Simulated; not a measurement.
End structure of the (10-12) surface of TiB2 in its 1x1 cell (cut with top plane B, bottom plane B), outermost plane spacing 0.46 Å in the ideal cut (one of several cuts of this face), with 2 B a cell over the bulk's ratio:

```yaml
crystal:
  lattice:
    - [3.03224, 0.00000, 0.00000]
    - [0.00000, 6.16213, 0.00000]
    - [0.00000, 0.00000, 26.50000]
  atoms:
    - { symbol: B, position: [0.00000, 0.39474, 0.31889] }
    - { symbol: B, position: [0.50000, 0.27308, 0.33023] }
    - { symbol: Ti, position: [0.50000, 0.63364, 0.34435] }
    - { symbol: B, position: [0.50000, 0.01894, 0.36018] }
    - { symbol: B, position: [0.00000, 0.89659, 0.37628] }
    - { symbol: Ti, position: [0.00000, 0.26908, 0.39771] }
    - { symbol: B, position: [0.00000, 0.65515, 0.41289] }
    - { symbol: B, position: [0.50000, 0.53254, 0.43060] }
    - { symbol: Ti, position: [0.50000, 0.91077, 0.44761] }
    - { symbol: B, position: [0.50000, 0.28949, 0.46564] }
    - { symbol: B, position: [0.00000, 0.16820, 0.48276] }
    - { symbol: Ti, position: [0.00000, 0.54716, 0.50000] }
    - { symbol: B, position: [0.00000, 0.92613, 0.51724] }
    - { symbol: B, position: [0.50000, 0.80484, 0.53436] }
    - { symbol: Ti, position: [0.50000, 0.18355, 0.55239] }
    - { symbol: B, position: [0.50000, 0.56179, 0.56940] }
    - { symbol: B, position: [0.00000, 0.43918, 0.58711] }
    - { symbol: Ti, position: [0.00000, 0.82525, 0.60229] }
    - { symbol: B, position: [0.00000, 0.19773, 0.62372] }
    - { symbol: B, position: [0.50000, 0.07539, 0.63982] }
    - { symbol: Ti, position: [0.50000, 0.46069, 0.65565] }
    - { symbol: B, position: [0.50000, 0.82125, 0.66977] }
    - { symbol: B, position: [0.00000, 0.69958, 0.68111] }
```

Model: 23-atom slab, B16Ti7, 10.1 Å thick at the start (thin: gaps and levels are the slab's own), 12x6x1 mesh, Fermi-Dirac 0.1 eV, dipole correction, all atoms relaxed; held to the start's symmetry, so lower structures may exist; no spin, no spin-orbit, no U.

Q: What work function of the top face does PBE give?

A: 5.06 eV
